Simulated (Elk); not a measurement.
Elk run on MgSe (F-43m, 2 atoms in the cell): self-consistent single point.

Level of theory: PBEsol, all-electron FP-LAPW, Elk's shipped species files, APW+lo basis with extra local orbitals (Elk).

The change in words: lattice scaled by 0.98. Reference geometry:
```
MgSe
1.0
    0.00000     2.96893     2.96893
    2.96893     0.00000     2.96893
    2.96893     2.96893     0.00000
Mg Se
1 1
Direct
  0.00000   0.00000   0.00000
  0.25000   0.25000   0.25000
```

Reference input (self-consistent single point, DFT, PBEsol, all-electron FP-LAPW, Elk's shipped species files, APW+lo basis with extra local orbitals): xctype = 22; rgkmax = 7.5; stype = 0; swidth = 0.0001 Ha; ngridk = 7 7 7; gmaxvr = 16 1/bohr; nxlo = 2; lorbcnd = true; lmaxi = 3. This run's input differs from it in these lines:

```diff
@@ -28,5 +28,5 @@
 avec
-    0.0000000000    5.6104645832    5.6104645832
-    5.6104645832    0.0000000000    5.6104645832
-    5.6104645832    5.6104645832    0.0000000000
+    0.0000000000    5.4982545356    5.4982545356
+    5.4982545356    0.0000000000    5.4982545356
+    5.4982545356    5.4982545356    0.0000000000
```

The program printed (abridged):

```
│ Self-consistent loop started │
│ Loop number : 1 │
 total energy                :     -2635.20934126
│ Loop number : 2 │
 total energy                :     -2635.11029076
RMS change in Kohn-Sham potential (target) :   0.5367741100     (  0.1000000000E-05)
Absolute change in total energy (target)   :   0.9905050440E-01 (  0.1000000000E-03)
│ Loop number : 3 │
 total energy                :     -2633.16991058
RMS change in Kohn-Sham potential (target) :   0.3798739167     (  0.1000000000E-05)
Absolute change in total energy (target)   :    1.965142797     (  0.1000000000E-03)
│ Loop number : 4 │
   [... lines left out ...]
Absolute change in total energy (target)   :   0.9290355238E-03 (  0.1000000000E-03)
│ Loop number : 13 │
 total energy                :     -2628.64098127
RMS change in Kohn-Sham potential (target) :   0.3309230568E-06 (  0.1000000000E-05)
Absolute change in total energy (target)   :   0.2312108236E-03 (  0.1000000000E-03)
│ Loop number : 14 │
 total energy                :     -2628.64098051
RMS change in Kohn-Sham potential (target) :   0.1319631218E-06 (  0.1000000000E-05)
Absolute change in total energy (target)   :   0.5856771622E-04 (  0.1000000000E-03)
Convergence targets achieved

│ Loop number : 15 │

Energies :
 Fermi                       :     0.764935950029E-01
 total energy                :     -2628.64097749

Density of states at Fermi energy :   0.8315117255E-05
 (states/Hartree/unit cell)

Estimated indirect band gap :   0.1004710029
 from k-point      1 to k-point      1
Estimated direct band gap   :   0.1004710029
 at k-point      1

Charges :
 core                        :    20.00000000
 valence                     :    26.00000000
 interstitial                :    2.818231247
 muffin-tins (core leakage)
  species :    1 (Mg)
   atom    1                 :    10.53649425     (  0.1332267630E-14)
  species :    2 (Se)
   atom    1                 :    32.64527450     (  0.6000004028E-04)
 total in muffin-tins        :    43.18176875
 total calculated charge     :    45.98411977
 total charge                :    46.00000000
 error                       :   0.1588022807E-01

│ Self-consistent loop stopped │
```

The run converged in 15 iterations. The count includes the last loop, which Elk runs after its targets are met. Against the reference run the total energy rises by 24.4 meV/atom and the gap on the mesh goes from 2.466 to 2.734 eV.

The starting cell comes from a database of computed structures (which also holds hypothetical and non-ambient phases and stackings), without a prior relaxation at this level. For this run, on top of that: lattice scaled by 0.98. Values depend on the basis (sphere radii, cutoffs, local orbitals), which need not be converged.
